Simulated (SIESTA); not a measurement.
## Short convergence ladders for a (111) slab of ZrO2 (cut from a parent of space group no. 225; 6 atoms in the cell)

```
ZrO2
1.0
    3.61717     0.00000     0.00000
    1.80859     3.13256     0.00000
    0.00000     0.00000    18.43010
O Zr
4 2
Direct
  0.33333   0.33333   0.37981
  0.00000   0.00000   0.45994
  0.66667   0.66667   0.54006
  0.33333   0.33333   0.62019
  0.66667   0.66667   0.41987
  0.00000   0.00000   0.58012
```

Base method: GGA PBE, numerical atomic orbitals TZP, PseudoDojo PBE standard norm-conserving potentials (rewritten from UPF to PSML) (SIESTA).

Base settings: XC.functional = GGA; XC.authors = PBE; potentials = PseudoDojo PBE standard; PAO.BasisSize = TZP; PAO.EnergyShift = 0.01 Ry; MeshCutoff = 300 Ry; kgrid.MonkhorstPack = 4 4 1; OccupationFunction = FD; ElectronicTemperature = 0.01 eV; MaxSCFIterations = 150.

Core times come from one kind of shared machine, to one figure; runs under 30 s give none.

**The k-point mesh**

Only quantities that move along the ladder and can be compared are tabulated.

| kgrid.MonkhorstPack | free energy less the last step's (meV/atom) | largest difference of a force vector from the last step's (eV/Å) | gap on the mesh (eV) |
|---|---|---|---|
| 2 2 1 | 114.97 | 0.614 | 3.388 |
| 3 3 1 | 0.23 | 0.046 | 3.519 |
| 4 4 1 | 0.29 | 0.006 | 3.505 |
| 5 5 1 | 0.07 | 0.001 | 3.450 |
| 6 6 1 | 0.00 | 0.000 | 3.504 |
| 7 7 1 | 0.00 | 0.000 | 3.460 |
| 8 8 1 | 0.00 | 0.000 | 3.461 |
| 9 9 1 | 0.00 | 0.000 | 3.460 |
| 10 10 1 | 0.00 | 0.000 | 3.451 |
| 12 12 1 | 0.00 | 0.000 | 3.454 |
| 14 14 1 | 0.00 | 0.000 | 3.453 |
| 17 17 1 | 0.00 | 0.000 | 3.452 |
| 20 20 1 | 0.00 | 0.000 | 3.451 |

Coarsest kgrid.MonkhorstPack that holds the forces within 0.005 eV/Å of the last step, with all finer ones: 5 5 1; the step before is off by 0.006 eV/Å.

Coarsest kgrid.MonkhorstPack that holds the free energy within 5 meV/atom of the last step, with all finer ones: 3 3 1; the step before is off by 110 meV/atom.

The gap on the mesh jumps up and down from mesh to mesh; it is no smooth measure of convergence.

**The depth of the relaxed slab**

On a (111) slab of ZrO2 (cut from a parent of space group no. 225; 3 atoms in the cell), and deeper slabs.

In this ladder: MD.TypeOfRun = CG; MD.Steps = 40; MD.MaxForceTol = 0.02 eV/Ang.

The mesh stays at the base's, so the ladder's end is converged at best in this setting alone.

Only quantities that move along the ladder and can be compared are tabulated; forces are left out, as grid noise moves with the cell.

```csv
atoms,gap on the mesh (eV),relaxation steps,core time / last (rough)
3,2.988,2,–
9,3.325,14,0.6
12,3.299,15,0.8
15,3.222,14,1
```

Smallest size that holds the gap on the mesh within 0.05 eV: not settled: the last two steps still differ by 0.077 eV, over half the tolerance, so the ladder does not show it.

On the base run: the starting cell has typed, rounded lattice constants, without a prior relaxation at this level. The slab is cut from that crystal, and its faces are unrelaxed. Its lattice was rescaled by up to half a per cent. Spin polarisation is off, though cut faces can carry moments; a gap of a slab can lie between surface states. Values carry the incompleteness of an atom-centred basis. In the base run, forces exceed 1 eV/Å.
